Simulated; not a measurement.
Cell and atoms of alpha quartz, Al on a Si site: The frame is taken from a snapshot of dynamics held at 300 K (mean kinetic temperature of the stretch 296 K), run with the CHGNet potential and a short-range wall. The name is that of the starting crystal, which the dynamics can distort; the cell is held at a set size, which can lie a per cent or two off the relaxed lattice, and any defect was built in by hand and is neutral. The stretch lasted under a few ps.

```
CELL_PARAMETERS angstrom
     10.01637     0.00000     0.00000
      0.00000     8.67443     0.00000
      0.00000     0.00000    10.99062
ATOMIC_POSITIONS crystal
  Si 0.36801 0.25012 0.16282
  Si 0.12873 0.27382 0.99537
  Si 0.22718 0.99752 0.33265
  O  0.02256 0.22549 0.09983
  O  0.07820 0.41382 0.44755
  O  0.31795 0.09793 0.24029
  O  0.27385 0.29937 0.05428
  O  0.12958 0.11681 0.39214
  O  0.39079 0.39784 0.25143
  Si 0.13005 0.72240 0.16452
  Si 0.37493 0.76100 0.99687
  Si 0.47674 0.50927 0.33722
  O  0.26858 0.68163 0.08778
  O  0.33399 0.92604 0.43364
  O  0.09017 0.57209 0.24321
  O  0.01335 0.77300 0.06862
  O  0.39086 0.64442 0.39648
  O  0.14262 0.86581 0.25954
  Si 0.38597 0.22254 0.65935
  Si 0.12809 0.24483 0.50010
  Si 0.23693 0.00288 0.83449
  O  0.02773 0.17886 0.60200
  O  0.08493 0.43105 0.93004
  O  0.34327 0.07561 0.74197
  O  0.27450 0.26101 0.55546
  O  0.14141 0.12111 0.90713
  O  0.39180 0.37508 0.74914
  Si 0.13062 0.74656 0.66281
  Si 0.39103 0.77746 0.50289
  Si 0.48631 0.48988 0.82514
  O  0.28201 0.73935 0.60581
  O  0.33215 0.92229 0.94381
  O  0.07691 0.58970 0.72402
  O  0.03554 0.80403 0.55031
  O  0.39447 0.63571 0.88691
  O  0.13849 0.87872 0.76610
  Si 0.87995 0.24533 0.16823
  Si 0.62152 0.26394 0.01444
  Si 0.75450 0.00050 0.32671
  O  0.51893 0.20506 0.11747
  O  0.56484 0.41376 0.44423
  O  0.83203 0.06837 0.20488
  O  0.76551 0.30528 0.07262
  O  0.67325 0.14694 0.38273
  O  0.89069 0.36612 0.27782
  Si 0.62447 0.75092 0.17069
  Si 0.87458 0.76494 0.00151
  Si 0.98472 0.49823 0.33869
  O  0.76353 0.71187 0.09836
  O  0.83819 0.92438 0.43785
  O  0.57375 0.59559 0.24171
  O  0.50195 0.78870 0.07934
  O  0.88895 0.62879 0.39040
  O  0.64429 0.87886 0.27489
  Si 0.88309 0.23802 0.65692
  Si 0.63399 0.26121 0.49219
  Si 0.74869 0.99987 0.84288
  O  0.53091 0.18454 0.59794
  O  0.56036 0.41435 0.94737
  O  0.82667 0.09555 0.74079
  O  0.77551 0.31060 0.55910
  O  0.64726 0.12086 0.91328
  O  0.89830 0.37489 0.76185
  Al 0.64898 0.71662 0.67460
  Si 0.88983 0.76033 0.50278
  Si 0.98623 0.50499 0.83034
  O  0.80780 0.70422 0.61494
  O  0.84635 0.93900 0.94990
  O  0.59735 0.53905 0.72625
  O  0.54110 0.77320 0.55566
  O  0.88802 0.63359 0.89190
  O  0.65973 0.85447 0.79597
```

The numbers are results of PBE, scalar-relativistic without spin-orbit coupling (plane waves to 420 eV, PAW), not measurements. Sampling: a 2×2×2 Γ-centred mesh; Fermi-Dirac width 0.02 eV; collinear spin, started from a total moment of 1 μB (at the end a net moment of 1.0 μB).

Q: What static pressure (without the ions' kinetic part) does the frame have on this sampling and cutoff?

A: 1.06 GPa

Q: Predict the force on each atom.

A: 
```tsv
atom	Fx	Fy	Fz
Si1	1.34	-1.16	1.96
Si2	-0.31	-1.47	-0.08
Si3	1.91	-1.46	-0.69
O4	-0.07	0.27	0.15
O5	-0.48	-0.15	-0.49
O6	0.45	0.85	-1.17
O7	-0.18	0.42	-0.52
O8	-1.52	1.08	0.89
O9	-0.95	-0.58	0.42
Si10	0.62	0.36	-0.81
Si11	0.01	-1.76	-0.46
Si12	1.55	-0.37	0.18
O13	-2.04	0.22	1.23
O14	-0.57	1.27	-0.82
O15	-0.08	-0.48	-0.31
O16	1.90	-0.17	1.07
O17	-0.86	-0.22	0.58
O18	0.55	0.32	0.32
Si19	0.43	0.64	0.08
Si20	-0.61	0.85	-1.11
Si21	0.01	-1.45	1.35
O22	-1.45	0.51	0.76
O23	0.20	-0.01	0.05
O24	0.17	0.39	-0.64
O25	0.98	0.13	0.46
O26	-0.28	1.02	-0.30
O27	-0.70	-0.96	-0.12
Si28	0.81	0.33	-0.54
Si29	0.14	-1.01	-0.38
Si30	-0.05	1.26	1.64
O31	-0.65	-0.90	0.92
O32	-1.45	1.63	-1.59
O33	0.17	-0.35	0.22
O34	1.41	-0.16	0.36
O35	1.11	-1.24	-1.11
O36	0.28	0.87	0.88
Si37	-0.61	-1.23	-1.21
Si38	0.70	-1.37	-1.46
Si39	-0.50	0.31	-0.26
O40	-0.36	-0.16	-0.15
O41	-1.37	1.64	-1.61
O42	0.44	0.29	1.27
O43	0.41	0.37	0.25
O44	-0.42	-0.23	0.04
O45	0.12	0.23	0.35
Si46	-0.52	-1.45	-0.03
Si47	-0.24	-0.34	-1.31
Si48	1.31	-1.27	0.80
O49	-1.08	0.01	0.45
O50	0.17	-0.54	-0.14
O51	1.23	-0.03	-0.27
O52	1.93	0.70	0.49
O53	-0.32	1.24	1.24
O54	0.22	0.38	0.01
Si55	-0.48	0.52	1.54
Si56	0.22	-0.68	1.61
Si57	-1.62	0.49	0.69
O58	0.39	0.30	-0.76
O59	-0.40	0.22	-0.88
O60	0.41	0.03	-1.32
O61	0.41	-0.94	0.33
O62	-0.40	0.96	0.50
O63	0.34	-0.35	-0.42
Al64	-0.02	0.90	0.05
Si65	-0.45	0.63	-2.30
Si66	-0.56	1.06	-1.32
O67	-0.80	-0.41	0.62
O68	0.51	-0.87	-0.09
O69	-0.19	0.10	0.66
O70	-0.19	0.71	0.36
O71	-0.10	0.25	0.47
O72	0.06	0.00	-0.61
```
(forces in eV/Å)
